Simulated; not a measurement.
# BaO, response to strain

Consider BaO in the rock salt structure (space group Fm-3m, No. 225).

```yaml
crystal:
  lattice:
    - [0.00000, 2.78671, 2.78671]
    - [2.78671, 0.00000, 2.78671]
    - [2.78671, 2.78671, 0.00000]
  atoms:
    - { symbol: O, position: [0.00000, 0.00000, 0.00000] }
    - { symbol: Ba, position: [0.50000, 0.50000, 0.50000] }
```

Cartesian axes are those of the cell as printed.

Strains are applied to the cell and any free atomic positions relax; under biaxial strain the out-of-plane vector relaxes too.

All numbers come from PBE (plane waves to 420 eV, PAW, scalar-relativistic without spin-orbit coupling).

```json
[
 {"change": "base", "space group": "Fm-3m (No. 225)", "gap character": "direct at X", "band gap": "2.10 eV"},
 {"change": "biaxial strain −0.68 %, plane normal [001], relaxed out of plane", "space group": "I4/mmm (No. 139)", "gap character": "direct at X", "band gap": "2.04 eV"},
 {"change": "biaxial strain +1.38 %, plane normal [001], relaxed out of plane", "space group": "I4/mmm (No. 139)", "gap character": "direct at M", "band gap": "2.01 eV"},
 {"change": "biaxial strain +1.34 %, plane normal [110], relaxed out of plane", "space group": "Immm (No. 71)", "gap character": "direct at T", "band gap": "2.12 eV"},
 {"change": "isotropic strain −2.60 %", "space group": "Fm-3m (No. 225)", "gap character": "direct at X", "band gap": "1.82 eV"},
 {"change": "isotropic strain −2.20 %", "space group": "Fm-3m (No. 225)", "gap character": "direct at X", "band gap": "1.87 eV"},
 {"change": "isotropic strain +2.21 %", "space group": "Fm-3m (No. 225)", "gap character": "direct at X", "band gap": "2.28 eV"},
 {"change": "uniaxial strain ε_xx = +1.78 %", "space group": "I4/mmm (No. 139)", "gap character": "direct at X", "band gap": "2.10 eV"},
 {"change": "uniaxial strain ε_yy = −0.58 %", "space group": "I4/mmm (No. 139)", "gap character": "direct at M", "band gap": "2.05 eV"},
 {"change": "uniaxial strain ε_zz = +1.41 %", "space group": "I4/mmm (No. 139)", "gap character": "direct at X", "band gap": "2.10 eV"}
]
```

A biaxial case was relaxed in a doubled cell and then solved in the primitive one. Whether these cells are dynamically stable was not tested. Labels are those of the standard path for the cell's own space group.

The program is an electronic-structure code.
